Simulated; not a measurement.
The parent structure is CdTe in the rock salt structure (space group Fm-3m, No. 225; a = 6.0237 Å; a model cell; relaxed with 0.1 eV smearing). Axes: x, y, z lie along the cube axes.

The values are results of PBE-D3(BJ), PAW, 420 eV (no spin-orbit coupling), not measurements.

Base values:

| Property | Result |
|---|---|
| Pressure | 0.0 GPa |
| Shortest interatomic distance | 5.692 bohr |

Modification: the cell is stretched by 1.41 % along y with no lateral relaxation, atoms relaxed at fixed cell.

Task: What happens to the energy relative to the base?

Result: The energy increases by 1.6 meV/atom.

Task: What does the calculation give for the pressure after the change?

Result: The pressure (mean of the normal stresses, compression positive) goes from zero to -0.7 GPa.

Task: What does the calculation give for the shortest interatomic distance after the change?

Result: The shortest interatomic distance remains 5.692 bohr.

The cells carry an imposed strain or load. No phonon test of stability was made. The base started in Pnma and relaxed to Fm-3m at this level. The final runs are not spin-polarised. This is not the structure that CdTe has at room temperature and ambient pressure.
